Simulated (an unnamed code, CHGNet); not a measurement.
## Lattice constant a of NiAs-type CoSb at several levels of theory

No measured value is used here.

```json
[
 {"level (code)": "CHGNet 0.3.0", "value (Å)": "3.972"},
 {"level (code)": "LDA (unnamed code)", "value (Å)": "…"},
 {"level (code)": "BLYP (unnamed code)", "value (Å)": "…"},
 {"level (code)": "PBE (unnamed code)", "value (Å)": "…"},
 {"level (code)": "PBEsol+SOC (unnamed code)", "value (Å)": "3.825"},
 {"level (code)": "PBE-D3(BJ) (unnamed code)", "value (Å)": "3.833"},
 {"level (code)": "r²SCAN+SOC (unnamed code)", "value (Å)": "…"},
 {"level (code)": "r²SCAN-D4 (unnamed code)", "value (Å)": "3.834"},
 {"level (code)": "B3LYP (VWN-RPA form) (unnamed code)", "value (Å)": "3.874"},
 {"level (code)": "HSE06 (unnamed code)", "value (Å)": "3.809"},
 {"level (code)": "PBE0 (unnamed code)", "value (Å)": "3.808"},
 {"level (code)": "Hartree–Fock (unnamed code)", "value (Å)": "3.987"}
]
```

Q: Complete the blanks.

A: 
- LDA (unnamed code), value (Å): 3.789
- BLYP (unnamed code), value (Å): 3.955
- PBE (unnamed code), value (Å): 3.881
- r²SCAN+SOC (unnamed code), value (Å): 3.849

The crystal itself was run without spin with LDA, BLYP, PBE, PBE-D3(BJ), r²SCAN-D4, B3LYP (VWN-RPA form), HSE06, PBE0, Hartree–Fock; a magnetic state was not tried in these runs. B3LYP (VWN-RPA form), HSE06, PBE0, Hartree–Fock: the run has no spin polarisation, so it can have missed a magnetic state. Cutoffs and k meshes differ between the levels. The unnamed code's density-functional and Hartree–Fock values are scalar-relativistic unless marked +SOC, with PAW data made under PBE.

Machine-learned potentials (CHGNet 0.3.0) are trained on DFT data: a solid inside that data is no test of them.
